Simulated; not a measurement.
Os_Mo in bcc Mo (start: the Mo site; 54-site cell, 4×4×4 shifted sampling), host crystal and elements as references (Δμ(Mo) = 0.00 eV, Δμ(Os) = 0.00 eV; Os taken from its element, since no compound that bounds it was computed at this level; only phases computed here count, gases as isolated molecules at 0 K). All values below come from PBE, PAW (plane waves to 420 eV). In charge state 0 (not spin-polarised) the formation energy is 0.36 eV. The crystal has 6.33 × 10^22 Mo sites per cm³.

Estimate the equilibrium concentration at 1100 K in the dilute limit, leaving out vibrational entropy and degeneracy.

kT = 0.0948 eV; c = N exp(−E_f / kT) = 6.33 × 10^22 × exp(−3.8) ≈ 1 × 10^21 cm^-3. An error of 0.2 eV in E_f moves this by a factor of 8.
